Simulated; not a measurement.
# Na2S: stress against strain

Na2S (antifluorite, Fm-3m, 22.900 Å³/atom at rest) under an equal strain ε in the (111) plane with the normal axis free, as in a coherent film. PBEsol in a plane-wave DFT program (PAW, default set), 420 eV, 9×9×9 Γ-centred mesh, Fermi-Dirac smearing 0.05 eV; ions are relaxed within the symmetry of each cell. Stress is positive for a compressed cell.

Here s stands for strain and y for stress xx.

```
strain (%)  stress xx (GPa)
----------  ---------------
-2.50                     ?
-1.25                  0.78
-0.83                  0.51
-0.42                  0.26
0.00                   0.01
0.42                  -0.24
0.83                  -0.48
1.25                  -0.71
```

### Question
Using a straight line, estimate the missing y at s = -2.50 from the other rows, showing the fit.

### Answer
Means: s 0, y 0.019. About the means, the sum of products is -2.8942 and the sum of squares of s is 4.8556; the slope is their ratio. Least squares gives y = 0.019 - 0.5961·s. Residuals (row less fit): 0.016, -0.004, -0.009, -0.009, -0.009, -0.004, 0.016; standard error 0.013 (degrees of freedom: 5). The slope gives the biaxial elastic modulus of this plane = 60 ± 0.6 GPa. At the withheld row, y = 0.019 - 0.5961 × (-2.50) = 1.509 GPa. The calculation gives 1.63 GPa, 0.121 GPa above the prediction (5.2 % of the range of y in the table). The row lies outside the fitted rows, so this is an extrapolation. From the scatter of the fitted rows alone, a prediction at this place has a standard error of 0.020 GPa, so the miss is 6.0 times that.

One order more, fitted to all 13 runs of the series, follows each within 0.01, so the miss is the next term of a smooth law. Rows are the converged runs of the series near zero and its far end; series whose fitted rows scatter by over a few per cent of the range, as at a crossing or softening among them, aren't shown in this form. Most that stay on the fit to the last digits aren't either.
